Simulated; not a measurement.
A periodic model of amorphous hafnium silicate (Hf₁₈O₃₈Si):

```
Hf18O38Si
1.0
    9.23540     0.06497    -0.00916
    0.06497     8.83425    -0.18914
   -0.00916    -0.18914     9.10480
Hf O Si
18 38 1
Direct
  0.61381   0.26345   0.96635
  0.11081   0.34746   0.60185
  0.70567   0.96546   0.17896
  0.44177   0.52636   0.56273
  0.42777   0.92244   0.52074
  0.80584   0.61874   0.06532
  0.11938   0.81729   0.07280
  0.32484   0.16245   0.22033
  0.29373   0.46352   0.95811
  0.48811   0.66630   0.21999
  0.99327   0.71694   0.74536
  0.27070   0.05414   0.83969
  0.65502   0.85630   0.77921
  0.13450   0.61130   0.36040
  0.92176   0.10790   0.84618
  0.98166   0.31861   0.20084
  0.74375   0.17665   0.54145
  0.03929   0.97814   0.45392
  0.85975   0.91774   0.70536
  0.61586   0.01208   0.60189
  0.49189   0.45023   0.31999
  0.79203   0.38852   0.05172
  0.79938   0.67862   0.84784
  0.40190   0.11573   0.41404
  0.89633   0.83166   0.11092
  0.08159   0.92319   0.86776
  0.11773   0.22983   0.81122
  0.70745   0.02698   0.94603
  0.94992   0.13744   0.06239
  0.71492   0.58868   0.28398
  0.55711   0.70782   0.63095
  0.40026   0.23543   0.90467
  0.55346   0.14899   0.15007
  0.32154   0.46214   0.73152
  0.20657   0.33843   0.12609
  0.04470   0.74402   0.52904
  0.76878   0.28032   0.32303
  0.25593   0.44577   0.46304
  0.35677   0.70371   0.43077
  0.64130   0.40024   0.53623
  0.27269   0.99399   0.06769
  0.13813   0.64627   0.90667
  0.43510   0.92271   0.77891
  0.28515   0.64870   0.13792
  0.50354   0.48410   0.01902
  0.13034   0.84339   0.29390
  0.22102   0.99901   0.60300
  0.62205   0.76636   0.06683
  0.00284   0.42902   0.40783
  0.74283   0.23839   0.77305
  0.95730   0.17049   0.58771
  0.11666   0.15063   0.32380
  0.82672   0.00431   0.37707
  0.54762   0.87308   0.31320
  0.99309   0.49671   0.69564
  0.00395   0.56226   0.16646
  0.66693   0.42938   0.35599
```

Methods: PBE, scalar-relativistic without spin-orbit coupling; r2SCAN, scalar-relativistic without spin-orbit coupling; HSE06, scalar-relativistic without spin-orbit coupling. Neutral PBE cell, which sets geometry, pressure and energy: sampling: a 2×2×2 Γ-centred mesh; Fermi-Dirac width 0.02 eV; no spin polarisation. Exact exchange is cut at the faces of this 9 Å cell, which leaves hybrid gaps a finite-size error.

A CHGNet melt-quench gave the starting glass, which DFT then relaxed. O atoms were pushed apart during the dynamics, to hinder bonds among them. The hot cell started wider than the set density and was brought back towards it in steps. It is the lowest in DFT energy of 2 quenches. It is a model cell: composition and starting density were chosen by hand, and all elements were melted together. No dispersion term was used. The quench was far faster than any real one, so the model tends to hold more defects than a real film. Values belong to this one cell and scatter from quench to quench. The volume was held where the preparation left it and the shape relaxed.

Q: Give the pressure, the energy against reference phases and the spacing of the highest filled and lowest empty levels.

A: 
The pressure on a 2×2×2 Γ-centred mesh comes out as -20.8 kbar and the largest force and stress component on that mesh (the relaxation ran on the zone centre alone) is 0.07 eV/Å and 2.1 GPa. The energy relative to HfO2 (P2_1/c) + HfSiO4 (I4_1/amd) (lowest mix at this level among the phases computed, not always the ambient ones) comes out as 0.201 eV/atom. The level gap on a 2×2×2 Γ-centred mesh (PBE) comes out as 3.92 eV and the level gap at the zone centre (PBE) comes out as 3.92 eV. The level gap at the zone centre (r2SCAN) is 4.38 eV and the level gap at the zone centre (HSE06) is 5.45 eV. The distance between the nearest levels spread over more than a fifth of the atoms or a third of the atoms of their main element (six at least) (PBE, zone centre) is 4.11 eV.

Q: At PBE and the zone centre, how localised are the states just below and above the Fermi level (participation number: the atoms over which a state spreads)?

A: The highest filled state is spread over 6.3 atoms' worth, largest on O24, with weights by element (charge in smoothed Voronoi cells) O 0.95, Hf 0.05, Si 0.00. The lowest empty state is spread over 34.1 atoms' worth, largest on Hf8, with weights by element (charge in smoothed Voronoi cells) O 0.53, Hf 0.46, Si 0.01.

At PBE the levels at the filled edge of the gap are localised (band-tail or defect states).

Neighbours within Hf-Hf 3.34 Å, Hf-O 2.60 Å, Hf-Si 2.89 Å, O-O 1.58 Å, O-Si 2.12 Å, Si-Si 2.60 Å count as bonded. Two cations that share two anions don't count as bonded, nor two that share one unless they lie closer than Hf-Hf 3.25 Å, Hf-Si 2.81 Å, Si-Si 2.38 Å.

Added carriers, by PBE, scalar-relativistic without spin-orbit coupling on the zone centre alone. Charged cells keep the cell fixed and stand in a uniform background, with no image correction, at a width of 0.01 eV; where the count is odd the moment is locked at 1 μB, unless the neutral cell bore moments. Each starts from the undistorted neutral geometry alone. PBE's self-interaction favours spread-out carriers, so it can miss traps that a hybrid finds.

Q: What happens at PBE when the cell takes an extra electron and the atoms relax?

A: Relaxation lowers the charged cell by 0.14 eV. The largest moves are O34 0.36 Å, O32 0.21 Å, O38 0.16 Å, Hf8 0.14 Å. The level that holds the added charge spreads over 16.5 atoms' worth, most on Hf12 (weight 0.17): a partly localised carrier. Bonds broken: Hf2-O34, Hf14-O44. Made neutral again at that geometry, the cell lies +0.40 eV from the neutral start.

Q: What happens at PBE when the cell takes a hole and the atoms relax?

A: Relaxation lowers the charged cell by 0.22 eV. The largest moves are O24 0.25 Å, Hf8 0.20 Å, O32 0.18 Å, O47 0.12 Å. The level that was emptied spreads over 3.9 atoms' worth, most on O24 (weight 0.47): a localised (trapped) carrier, which neighbours of that atom can share. No bond crosses its cut-off with a change of over 0.15 Å (metal-metal contacts aside). Made neutral again at that geometry, the cell lies +0.57 eV from the neutral start.
